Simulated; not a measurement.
Start of a relaxation of beta tin (0 0 1) on cubic CsPbBr3 (0 0 1) (film strained to the substrate, started from cuts of the bulks and a machine-learned relaxation; slabs Cs2Pb3Br8 and Sn12, which can lie off the formulas, stacked periodically without vacuum; the thin film was cut from beta tin but no longer has its stacking of four evenly spaced levels, neither here nor after the relaxation), prepared with a machine-learned potential:

```yaml
crystal:
  lattice:
    - [6.00000, 0.00000, 0.00683]
    - [0.00000, 6.00000, -0.00603]
    - [-2.47048, -0.52606, 26.19060]
  atoms:
    - { symbol: Cs, position: [0.07782, 0.01676, 0.16591] }
    - { symbol: Pb, position: [0.54001, 0.51338, 0.04626] }
    - { symbol: Br, position: [0.03645, 0.51185, 0.04370] }
    - { symbol: Br, position: [0.55169, 0.01417, 0.06087] }
    - { symbol: Br, position: [0.56909, 0.51850, 0.16155] }
    - { symbol: Cs, position: [0.17391, 0.03807, 0.39652] }
    - { symbol: Pb, position: [0.61782, 0.52476, 0.27912] }
    - { symbol: Br, position: [0.11701, 0.52169, 0.27817] }
    - { symbol: Br, position: [0.61401, 0.02464, 0.27817] }
    - { symbol: Br, position: [0.66344, 0.54043, 0.39593] }
    - { symbol: Pb, position: [0.72322, 0.55502, 0.51096] }
    - { symbol: Br, position: [0.22358, 0.56419, 0.51764] }
    - { symbol: Br, position: [0.71986, 0.05376, 0.49437] }
    - { symbol: Sn, position: [0.67549, 0.37276, 0.63997] }
    - { symbol: Sn, position: [0.18973, 0.38020, 0.67561] }
    - { symbol: Sn, position: [0.18253, 0.87784, 0.67169] }
    - { symbol: Sn, position: [0.67729, 0.87241, 0.64159] }
    - { symbol: Sn, position: [0.73275, 0.39224, 0.75909] }
    - { symbol: Sn, position: [0.25140, 0.39690, 0.80323] }
    - { symbol: Sn, position: [0.24702, 0.89626, 0.79820] }
    - { symbol: Sn, position: [0.73803, 0.89261, 0.76553] }
    - { symbol: Sn, position: [0.76600, 0.40220, 0.88640] }
    - { symbol: Sn, position: [0.27822, 0.40053, 0.92054] }
    - { symbol: Sn, position: [0.28522, 0.90172, 0.92352] }
    - { symbol: Sn, position: [0.76882, 0.90120, 0.89445] }
```

Level of theory: PBE (plane waves to 420 eV, PAW). Scalar-relativistic, without spin–orbit coupling; the runs are not spin-polarised. Its k-point mesh 5×5×1, Fermi–Dirac width 0.05 eV.

Held fixed: cell quantities a, b, gamma; free forces relaxed under 0.04 eV/Å.

Q: What does it relax into, and how much energy is released?

A: The energy falls by 0.883 eV, and the end has space group P1.

```yaml
crystal:
  lattice:
    - [5.99909, -0.00062, 0.10470]
    - [-0.00082, 5.99943, 0.08259]
    - [-2.04247, -0.13914, 25.88399]
  atoms:
    - { symbol: Cs, position: [0.09382, 0.98365, 0.16476] }
    - { symbol: Pb, position: [0.55411, 0.47788, 0.04609] }
    - { symbol: Br, position: [0.04913, 0.46902, 0.04111] }
    - { symbol: Br, position: [0.56623, 0.97641, 0.05948] }
    - { symbol: Br, position: [0.57322, 0.47267, 0.15533] }
    - { symbol: Cs, position: [0.15840, 0.97716, 0.40517] }
    - { symbol: Pb, position: [0.61689, 0.47481, 0.27624] }
    - { symbol: Br, position: [0.11311, 0.47583, 0.26813] }
    - { symbol: Br, position: [0.61396, 0.97472, 0.26997] }
    - { symbol: Br, position: [0.64417, 0.46579, 0.38930] }
    - { symbol: Pb, position: [0.68181, 0.46763, 0.50678] }
    - { symbol: Br, position: [0.17935, 0.47068, 0.50020] }
    - { symbol: Br, position: [0.68072, 0.96872, 0.50110] }
    - { symbol: Sn, position: [0.70954, 0.45505, 0.63300] }
    - { symbol: Sn, position: [0.21954, 0.45584, 0.66526] }
    - { symbol: Sn, position: [0.22117, 0.95439, 0.70347] }
    - { symbol: Sn, position: [0.71074, 0.95393, 0.66524] }
    - { symbol: Sn, position: [0.74316, 0.45476, 0.75049] }
    - { symbol: Sn, position: [0.25229, 0.45090, 0.78429] }
    - { symbol: Sn, position: [0.24546, 0.94972, 0.82121] }
    - { symbol: Sn, position: [0.73683, 0.95414, 0.78433] }
    - { symbol: Sn, position: [0.76437, 0.45117, 0.86985] }
    - { symbol: Sn, position: [0.26948, 0.44984, 0.90484] }
    - { symbol: Sn, position: [0.26719, 0.94914, 0.93906] }
    - { symbol: Sn, position: [0.75571, 0.95023, 0.90428] }
```
